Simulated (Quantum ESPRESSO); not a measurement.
Quantum ESPRESSO 7.5 runs on several systems. Levels: (1) DFT, PBE, plane waves, PseudoDojo 0.5 standard norm-conserving PBE (local tails restored to the Coulomb form); (2) DFT, PBE, plane waves, SSSP 1.1.2 efficiency PBE. Common settings: task = scf, occupations = smearing, tprnfor = true, tstress = false, diagonalization = david (default), mixing_mode = plain (default), mixing_beta = 0.7 (default), mixing_ndim = 8 (default).

One run each, counts alone.

```tsv
no.	system	kind	level	k_points	ecutwfc	ecutrho	smearing	degauss	conv_thr	-nk	cell edges (Å)	k-points computed	bands	electrons	layout	SCF iterations
1	Pt(111) slab of 3 layers, 1x1, atoms displaced, unrelaxed, 3 atoms	metal, slab or sheet	(1)	6×6×1	84 Ry	336 Ry	mv	0.02 Ry	3e-09 Ry	8	2.8×2.8×20.5, vacuum 16	20	32	54	8 ranks	15
2	graphene sheet, 1x1, atoms displaced, 2 atoms	group-14 elements, slab or sheet	(1)	16×16×1	82 Ry	328 Ry	mv	0.02 Ry	2e-09 Ry	8	2.5×2.5×10.0, vacuum 10	130	8	8	8 ranks	7
3	diamond-structure Si with 4 P on Si sites, atoms displaced (P4Si12), unrelaxed at the host's lattice constant, 16 atoms	compound, bulk	(2)	2×2×2	45 Ry	360 Ry	gaussian	0.005 Ry	1.6e-08 Ry	8	7.7×7.7×7.7	8	41	68	8 ranks	12
4	bcc Mo, atoms displaced (Mo10), 10 atoms	metal, long cell	(2)	4×4×1	45 Ry	360 Ry	mv	0.02 Ry	1e-08 Ry	4	3.1×3.1×15.7	10	84	140	8 ranks	31
5	hcp Mg with a vacancy, atoms displaced (Mg15), unrelaxed at the host's lattice constant, 15 atoms	metal, bulk	(2)	3×3×2	45 Ry	360 Ry	mv	0.02 Ry	1.5e-08 Ry	4	6.4×6.4×10.4	10	19	30	8 ranks	14
6	W(110) slab of 3 layers, 1x1, atoms displaced, unrelaxed, 3 atoms	metal, slab or sheet	(2)	8×9×1	45 Ry	360 Ry	mv	0.02 Ry	3e-09 Ry	8	3.2×2.7×16.5, vacuum 12	69	25	42	8 ranks	13
7	unreconstructed Si(100) slab of 4 layers, 2x2, atoms displaced (Si16), unrelaxed, 16 atoms	group-14 elements, slab or sheet	(1)	2×2×1	36 Ry	144 Ry	mv	0.02 Ry	1.6e-08 Ry	4	7.7×7.7×20.1, vacuum 16	4	38	64	8 ranks	21
```

Changes, each made alone in every run:
A. mixing_mode: plain (default) → local-TF

### Question
For which of these systems does each change cut the SCF iterations by over a quarter (and by three or more), and for which does it raise them so?

### Answer
- A helps for 4, 7 and costs for 5; within the bar: 1, 2, 3, 6.

| no. | before | A (ratio) |
|---|---|---|
| 1 | 15 | 12 (0.80) |
| 2 | 7 | 9 (1.3) |
| 3 | 12 | 11 (0.92) |
| 4 | 31 | 11 (0.35) |
| 5 | 14 | 25 (1.8) |
| 6 | 13 | 16 (1.2) |
| 7 | 21 | 15 (0.71) |

Pairs with a ratio agree in their result (bars such as 1.0 meV/atom in energy, 10 meV/Å in forces (largest component)).
